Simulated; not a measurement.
## (CdO)12/(ZnS)8 wurtzite (0001) superlattice on CdO (CdO and ZnS held in this type, which need not be the stable form)

A (0001) superlattice of 12 layers of CdO and 8 of ZnS (both in the wurtzite type), in-plane lattice that of CdO; the cell holds Cd12O12Zn8S8 (CdO and ZnS held in this type, which need not be the stable form).

These are PBE (plane waves to 420 eV, PAW) values and carry that method's errors. Scalar-relativistic, without spin–orbit coupling; PBE gaps are too small against experiment. Its k-point mesh 12×12×1, Fermi–Dirac width 0.01 eV.

period: 60.98 Å
in-plane lattice vector: 3.670 Å
strain of bulk ZnS held on this lattice, in plane and along the normal: -4.55 %, then +2.76 %
PBE gap of the superlattice over the mesh and listed points off it: closed, bands overlapping by 0.1 eV, a closing that PBE's small gaps can cause; charge then moves between the layers and screens the fields, so the slopes below are not those of an insulating superlattice
slope of the mean potential energy in CdO: +1.1 MV/cm × e
slope of the mean potential energy in ZnS: -1.5 MV/cm × e

```yaml
crystal:
  lattice:
    - [3.66995, 0.00000, 0.00000]
    - [-1.83498, 3.17827, 0.00000]
    - [0.00000, 0.00000, 60.97901]
  atoms:
    - { symbol: Cd, position: [0.33333, 0.66667, 0.00265] }
    - { symbol: O, position: [0.33333, 0.66667, 0.03841] }
    - { symbol: Cd, position: [0.66667, 0.33333, 0.05061] }
    - { symbol: O, position: [0.66667, 0.33333, 0.08670] }
    - { symbol: Cd, position: [0.33333, 0.66667, 0.09845] }
    - { symbol: O, position: [0.33333, 0.66667, 0.13474] }
    - { symbol: Cd, position: [0.66667, 0.33333, 0.14618] }
    - { symbol: O, position: [0.66667, 0.33333, 0.18261] }
    - { symbol: Cd, position: [0.33333, 0.66667, 0.19384] }
    - { symbol: O, position: [0.33333, 0.66667, 0.23037] }
    - { symbol: Cd, position: [0.66667, 0.33333, 0.24146] }
    - { symbol: O, position: [0.66667, 0.33333, 0.27805] }
    - { symbol: Cd, position: [0.33333, 0.66667, 0.28905] }
    - { symbol: O, position: [0.33333, 0.66667, 0.32567] }
    - { symbol: Cd, position: [0.66667, 0.33333, 0.33662] }
    - { symbol: O, position: [0.66667, 0.33333, 0.37327] }
    - { symbol: Cd, position: [0.33333, 0.66667, 0.38417] }
    - { symbol: O, position: [0.33333, 0.66667, 0.42084] }
    - { symbol: Cd, position: [0.66667, 0.33333, 0.43170] }
    - { symbol: O, position: [0.66667, 0.33333, 0.46839] }
    - { symbol: Cd, position: [0.33333, 0.66667, 0.47921] }
    - { symbol: O, position: [0.33333, 0.66667, 0.51594] }
    - { symbol: Cd, position: [0.66667, 0.33333, 0.52671] }
    - { symbol: O, position: [0.66667, 0.33333, 0.56359] }
    - { symbol: Zn, position: [0.33333, 0.66667, 0.57102] }
    - { symbol: S, position: [0.33333, 0.66667, 0.60993] }
    - { symbol: Zn, position: [0.66667, 0.33333, 0.62438] }
    - { symbol: S, position: [0.66667, 0.33333, 0.66297] }
    - { symbol: Zn, position: [0.33333, 0.66667, 0.67768] }
    - { symbol: S, position: [0.33333, 0.66667, 0.71611] }
    - { symbol: Zn, position: [0.66667, 0.33333, 0.73085] }
    - { symbol: S, position: [0.66667, 0.33333, 0.76924] }
    - { symbol: Zn, position: [0.33333, 0.66667, 0.78399] }
    - { symbol: S, position: [0.33333, 0.66667, 0.82237] }
    - { symbol: Zn, position: [0.66667, 0.33333, 0.83713] }
    - { symbol: S, position: [0.66667, 0.33333, 0.87549] }
    - { symbol: Zn, position: [0.33333, 0.66667, 0.89027] }
    - { symbol: S, position: [0.33333, 0.66667, 0.92863] }
    - { symbol: Zn, position: [0.66667, 0.33333, 0.94343] }
    - { symbol: S, position: [0.66667, 0.33333, 0.98149] }
```
